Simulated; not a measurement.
# Evanescent states of BN (P6_3/mmc, 4 atoms a cell, 9.7 Å³ an atom) along the normal of (110)

Method: r2SCAN (plane waves, PAW).

The crystal is layered BN in a hypothetical stacking, with N directly above N and B above the hexagon centres, not the usual h-BN stacking of B above N. No gap correction and no spin-orbit coupling.

Energies count from the valence-band top; κ is the least over a 8×4 mesh across the current.

| E (eV) | κ (1/Å) | where |
|---|---|---|
| 0.10 | 0.136 | Γ |
| 0.30 | 0.225 | Γ |
| 0.50 | 0.280 | Γ |
| 0.70 | 0.319 | Γ |
| 0.90 | 0.350 | Γ |
| 1.10 | (withheld) | off Γ |
| 1.30 | (withheld) | off Γ |
| 1.50 | (withheld) | off Γ |
| 1.70 | (withheld) | off Γ |
| 1.90 | (withheld) | off Γ |
| 2.10 | (withheld) | off Γ |
| 2.30 | (withheld) | off Γ |
| 2.50 | (withheld) | off Γ |
| 2.70 | (withheld) | off Γ |
| 2.90 | (withheld) | off Γ |
| 3.10 | 0.256 | off Γ |
| 3.30 | 0.232 | off Γ |
| 3.50 | 0.204 | off Γ |
| 3.70 | 0.168 | off Γ |
| 3.90 | 0.119 | off Γ |

### Question
Some entries are withheld; supply them.

### Answer

- 1.10, κ (1/Å): 0.365
- 1.30, κ (1/Å): 0.359
- 1.50, κ (1/Å): 0.354
- 1.70, κ (1/Å): 0.347
- 1.90, κ (1/Å): 0.340
- 2.10, κ (1/Å): 0.330
- 2.30, κ (1/Å): 0.320
- 2.50, κ (1/Å): 0.307
- 2.70, κ (1/Å): 0.292
- 2.90, κ (1/Å): 0.275
